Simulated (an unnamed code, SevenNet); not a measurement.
For CdCO3 (R-3c, No. 167), the machine-learned potential SevenNet-l3i5 (trained on PBE and PBE+U data) gives:

| Property | Value |
|---|---|
| equilibrium lattice constant a | 5.011 Å |
| lattice parameter c | 16.628 Å |

What does r²SCAN+rVV10 (unnamed code, plane waves, PAW) give for the same quantities?


- lattice constant a: 4.936 Å (decreases by 1.5 %)
- lattice parameter c: 16.112 Å (falls by 3.1 %)

Changes are worked out from the printed values.

Unless a cell is named, each level is at its own relaxed cell (SevenNet-l3i5 12.06, r²SCAN+rVV10 11.33 Å³/atom).

The unnamed code's density-functional and Hartree–Fock values are scalar-relativistic unless marked +SOC, with PAW data made under PBE.
